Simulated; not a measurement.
# Defect calculation: Cl vacancy + 1 H in rock-salt NaCl

These are PBE, PAW (plane waves to 420 eV) values and carry that method's errors. The supercell holds 64 host sites (2×2×2 repeats of a cell of 8 atoms), with a 2×2×2 shifted k-point sampling for the final energies. Sites at the start: the Cl site; 1 H on the vacancy's neighbours. Charged cells carry a point-charge image correction with potential alignment at far atoms. Dielectric constants: PBE linear response of the host. Host gap at this level: 4.99 eV. These values are not converged in cell size to better than tenths of an eV. PBE underestimates the host's gap, which shifts levels and can delocalise carriers. Spin–orbit coupling is left out. Each state is the lowest found from its start.

Formation energies E_f are given with the Fermi level at the valence-band maximum. Chemical conditions: Cl-rich (Δμ(Cl) = 0.00 eV, Δμ(H) = -0.91 eV, bounded by HCl molecule; only phases computed here count, gases as isolated molecules at 0 K); Na-rich (Δμ(Cl) = -3.70 eV, Δμ(H) = -0.39 eV, bounded by NaH (Fm-3m); only phases computed here count, gases as isolated molecules at 0 K). Reference phases: Cl: Cl2 molecule in a box, H: H2 molecule in a box.

The name describes the start; the neighbours show where the atoms ended.

Charges with a result: +1, 0, −1. Others weren't obtained, and one of them could lie lower, also by skipping a charge.

| charge | moment (μB) | point group | largest move off a lattice site (Å) | neighbours of the last H atom of the defect at the end (Å) | image correction with alignment (eV) | E_f, Cl-rich (eV) | E_f, Na-rich (eV) |
|---|---|---|---|---|---|---|---|
| +1 | 1.0 | near Oh | 0.21 | Na 3.02, Na 3.05, Na 3.06, Na 3.06, Na 3.07, Na 3.09 | 0.13 | 3.48 | -0.73 |
| 0 | not spin-polarised | Oh | 0.13 | Na 2.71, Na 2.72, Na 2.72, Na 2.72, Na 2.73, Na 2.73 | 0.00 | 4.51 | 0.30 |
| −1* | quenched | – | 0.14 | Na 2.70, Na 2.71, Na 2.71, Na 2.72, Na 2.73, Na 2.74 | – | – | – |

* At this level the carrier isn't localised at the defect: at charge −1 electrons occupy the conduction band. Such a state is shallow or no state of the defect, and this cell gives it no level.

Point groups are those of the whole cell at tolerances of 0.03 and 0.1 Å ("near" where only the looser one holds); none is given for unsettled states.

Starting moments that weren't kept: charge −1 began with 1 μB and ended with 0.0.

Transition levels above the valence-band maximum: ε(+1/0) = 1.03 eV. On the lower envelope of the bound states, inside the gap: (+1/0) at 1.03 eV.

Flagged in the runs: a doubtful potential alignment.
